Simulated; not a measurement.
# Response to strain in Mg2OsH6

Base system: Mg2OsH6 (space group Fm-3m, No. 225; a = 6.680 Å; a cell from a computed database, its experimental status unchecked). Axes: x, y, z lie along the cube axes.

Strains are applied to the cell and any free atomic positions relax; under biaxial strain the out-of-plane vector relaxes too.

Computed with PBE (PAW, no spin-orbit coupling), earlier PAW set.

Notes on the quantities. pressure: mean of the normal stresses, compression positive; energy relative to the base: free energy F.

| change | pressure | energy relative to the base | band gap |
|---|---|---|---|
| base | 0.00 GPa | 0 meV/atom | 3.32 eV |
| biaxial strain −2.58 %, plane normal [001], relaxed out of plane | 3.24 GPa | +6.2 meV/atom | 3.24 eV |
| isotropic strain +2.90 % | -5.64 GPa | [?] | [?] |
| uniaxial strain ε_zz = −5.11 % | 4.56 GPa | +11 meV/atom | 3.26 eV |
| uniaxial strain ε_zz = +0.40 % | -0.31 GPa | +0.1 meV/atom | 3.30 eV |
| uniaxial strain ε_zz = +0.82 % | -0.62 GPa | +0.3 meV/atom | 3.28 eV |
| tensor shear ε_xy = −0.62 % | 0.01 GPa | +0.2 meV/atom | 3.31 eV |

Q: Complete the table.

A: 
- isotropic strain +2.90 %, energy relative to the base: +14 meV/atom
- isotropic strain +2.90 %, band gap: 3.22 eV

With Os present, leaving out spin-orbit coupling can change the band edges. No phonon test of stability was made.
